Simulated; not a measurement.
Reference: AlN (F-43m), PBE with spin-orbit coupling, rigid bands (plane waves, PAW); axes and stresses refer to this cell.

```yaml
crystal:
  lattice:
    - [0.00000, 2.18887, 2.18887]
    - [2.18887, 0.00000, 2.18887]
    - [2.18887, 2.18887, 0.00000]
  atoms:
    - { symbol: Al, position: [0.00000, 0.00000, 0.00000] }
    - { symbol: N, position: [0.25000, 0.25000, 0.25000] }
```

The hole conductivity mass is 1.46 mₑ, the electron conductivity mass is 0.38 mₑ and the band gap is 3.32 eV.

Problem. After one change the values are hole conductivity mass 1.34 mₑ; electron conductivity mass 0.40 mₑ; band gap 2.95 eV. What was changed between the two runs?
(A) hydrostatic pressure of -9 GPa (compression positive)
(B) uniaxial stress along [110] of -13.5 GPa (compression positive)
(C) biaxial stress in (111) of 4.5 GPa (compression positive)
(D) hydrostatic pressure of 27 GPa (compression positive)

Solution. B, uniaxial stress along [110] of -13.5 GPa (compression positive)

Masses are for dilute carriers at 300 K, harmonic means over directions unless an axis is named. Stresses and pressures are the targets of the relaxation.  The structure type is held under load, also where the real crystal would transform.

AlN (F-43m) is not the form stable at room temperature and pressure; it is a metastable, high-pressure, high- or low-temperature or hypothetical form.
